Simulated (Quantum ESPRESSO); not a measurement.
Quantum ESPRESSO run on TiAl (P1, 2 atoms in the cell): self-consistent single point.

Method of the run: LDA (PZ), GBRV 1.5 ultrasoft (LDA) pseudopotentials (plane waves; Quantum ESPRESSO 7.5).

```
CELL_PARAMETERS angstrom
      2.81075     0.00000     0.00000
      0.00000     2.81075     0.00000
      0.00000     0.00000     4.06642
ATOMIC_POSITIONS crystal
  Ti 0.51689 0.51392 0.50897
  Al 0.98311 0.98608 0.99103
```

Reference input (self-consistent single point, DFT, LDA (PZ), plane waves, GBRV 1.5 ultrasoft (LDA) pseudopotentials): ecutwfc = 50 Ry; ecutrho = 400 Ry; occupations = smearing; smearing = cold; degauss = 0.0073499 Ry; potentials = {Ti: ti_lda_v1.4.uspp.F.UPF, Al: al_lda_v1.uspp.F.UPF}; K_POINTS = automatic 12 12 8 0 0 0; conv_thr = 1e-10 Ry; mixing_beta = 0.7. This run's input differs from it in these lines:

```diff
@@ -30,3 +30,3 @@
 K_POINTS automatic
-12 12 8  0 0 0
+9 9 7  0 0 0
 CELL_PARAMETERS angstrom
```

Output (repeated stretches shortened):

```
     Self-consistent Calculation

     iteration #  1     ecut=    50.00 Ry     beta= 0.70

---- Real-time Memory Report at c_bands before calling an iterative solver
           131 MiB given to the printing process from OS
            89 MiB allocation reported by mallinfo(arena+hblkhd)
------------------

     negative rho (up, down):  1.133E-03 0.000E+00

     total energy              =    -125.69230644 Ry
     estimated scf accuracy    <       0.48997195 Ry

     iteration #  2     ecut=    50.00 Ry     beta= 0.70

---- Real-time Memory Report at c_bands before calling an iterative solver
   [... lines left out ...]
           225 MiB given to the printing process from OS
           121 MiB allocation reported by mallinfo(arena+hblkhd)
------------------

     negative rho (up, down):  3.613E-05 0.000E+00

     total energy              =    -125.94102601 Ry
     estimated scf accuracy    <          9.7E-10 Ry

     iteration # 11     ecut=    50.00 Ry     beta= 0.70

---- Real-time Memory Report at c_bands before calling an iterative solver
           225 MiB given to the printing process from OS
           121 MiB allocation reported by mallinfo(arena+hblkhd)
------------------

     negative rho (up, down):  3.613E-05 0.000E+00
     End of self-consistent calculation

     the Fermi energy is    10.7999 ev

!    total energy              =    -125.94102601 Ry
     estimated scf accuracy    <          1.3E-11 Ry
     smearing contrib. (-TS)   =       0.00006875 Ry
     internal energy E=F+TS    =    -125.94109476 Ry

     convergence has been achieved in  11 iterations

     negative rho (up, down):  3.613E-05 0.000E+00

     Forces acting on atoms (cartesian axes, Ry/au):

     atom    1 type  1   force =    -0.01564903   -0.01296094   -0.01475978
     atom    2 type  2   force =     0.01564903    0.01296094    0.01475978

     Total force =     0.035517     Total SCF correction =     0.000005

     negative rho (up, down):  3.613E-05 0.000E+00
          total   stress  (Ry/bohr**3)                   (kbar)     P=      -50.22
  -0.00035802   0.00001603   0.00003869          -52.67        2.36        5.69
   0.00001603  -0.00035469   0.00003206            2.36      -52.18        4.72
   0.00003869   0.00003206  -0.00031147            5.69        4.72      -45.82

   JOB DONE.
```

The run converged in 11 iterations. Against the reference run the free energy rises by 2.8 meV/atom, the pressure goes from -5.13 to -5.02 GPa and the largest force goes from 0.660 to 0.646 eV/Å.

The starting cell comes from a database of computed structures (which also holds hypothetical and non-ambient phases and stackings), without a prior relaxation at this level. Its atoms were displaced at random from the sites of space group no. 123. Spin polarisation is off. With a pressure of about -5 GPa the cell is away from its equilibrium volume at this level.

Cost on one core of a shared machine: roughly 30 s.
